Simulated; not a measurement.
**Pulling apart fcc Ca on a (111) plane**

A periodic column of 4 atoms of fcc Ca on a (111) plane, 12.8 Å high with a cross-section of 13.24 Å², is opened rigidly by δ between two planes (Ca and Ca) that lie 3.19 Å apart in the crystal; no atom relaxes. E is the energy per area over the closed crystal. It reaches 0.89 J/m² at δ = 3.5 Å and 0.941 J/m² at 7 Å, which is taken as W, the work of separation into unrelaxed faces. Rose's binding relation, made for metals, has E = W·[1 - (1 + t)·exp(-t)] with t = δ/λ, so each row gives a t, and t should be a line through zero in δ. At large t a small error in W moves t much: 1 % in W is about 0.05 at t = 3. These are PBE (plane waves to 420 eV, PAW) values and carry that method's errors. All rows share a 12×12×4 k mesh and Fermi-Dirac smearing of 0.1 eV (energies taken to zero smearing), without spin polarisation or spin-orbit coupling.

| δ (Å) | t | E (J/m²) |
|---|---|---|
| 0.30 | 0.34 | 0.044 |
| 0.45 | 0.51 | 0.089 |
| 0.60 | 0.69 | 0.142 |
| 0.80 | 0.92 | 0.221 |
| 1.00 | 1.16 | 0.303 |
| 1.70 | ? | ? |

Problem. Fit t against δ with a straight line, and predict the withheld value at δ = 1.70.

Solution. With u = δ - 0.63, the rows have u = -0.33000, -0.18000, -0.03000, 0.17000, 0.37000. Means: u 0, t 0.724. About the means, the sum of products is 0.36090 and the sum of squares of u is 0.30800; the slope is their ratio. Least squares gives t = 0.724 + 1.172·u. Residuals (row less fit): 0.003, -0.003, 0.001, -0.003, 0.002; standard error 0.003 (degrees of freedom: 3). The slope gives λ = 0.85 Å, and the line's value at δ = 0 is -0.01, where the relation has zero. The relation's largest opening stress is W/(e·λ) = 0.941/(2.718 × 0.85) × 10 = 4 GPa; the steepest step between computed openings has 4 GPa. At the withheld row, u = 1.07000, so t = 0.724 + 1.172 × 1.07000 = 1.978. The calculation gives 2.01, 0.032 above the prediction (1.9 % of the range of t in the table). The row lies outside the fitted rows, so this is an extrapolation.

 Openings of 0.15, 1.3, 2.2 and 2.8 Å were run too and aren't shown. Only series are tabulated where E rises all the way to W of 0.6 J/m² or more and the shown t lie near a line through zero, so the table doesn't show how often the relation holds.

In energy, the predicted t means E = 0.941 × [1 - (1 + 1.98)·exp(-1.98)] = 0.55 J/m², against 0.56 J/m² from the run.

Each row is one calculation, so residuals can be the form's limits or numerical noise.
